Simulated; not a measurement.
Take HfN in the rock salt structure (space group Fm-3m, No. 225; a = 4.5016 Å) as the base. Axes: x, y, z lie along the cube axes.

Method: PBEsol, PAW, 420 eV (no spin-orbit coupling).

Strains are applied to the cell and any free atomic positions relax; under biaxial strain the out-of-plane vector relaxes too.

One change was made to it. Results:

```tsv
quantity	base	after
pressure (mean of the normal stresses, compression positive)	0.0 GPa	1.6 GPa
shortest interatomic distance	2.251 Å	2.247 Å
energy relative to the base (free energy F)	0 meV/atom	+0.9 meV/atom
```

Task: Which of these changes matches the shifts?
A. uniaxial strain ε_xx = −2.66 %
B. strain tensor (xx, yy, zz, yz, xz, xy) = (+1.17, +1.02, −1.43, +0.21, +1.18, +0.64) %
C. tensor shear ε_yz = +3.74 %
D. biaxial strain −0.52 %, plane normal [111], relaxed out of plane

Result: D, biaxial strain −0.52 %, plane normal [111], relaxed out of plane. For comparison, the energy relative to the base in the other runs: strain tensor (xx, yy, zz, yz, xz, xy) = (+1.17, +1.02, −1.43, +0.21, +1.18, +0.64) % gives +11 meV/atom; uniaxial strain ε_xx = −2.66 % gives +17 meV/atom; tensor shear ε_yz = +3.74 % gives +25 meV/atom.

Without a gap, meshes like the base's 18×18×18 leave anisotropic stresses uncertain by several tenths of a GPa, and small strain energies with them. Whether these cells are dynamically stable was not tested. The final runs are not spin-polarised. An odd electron count without spin: HfN.
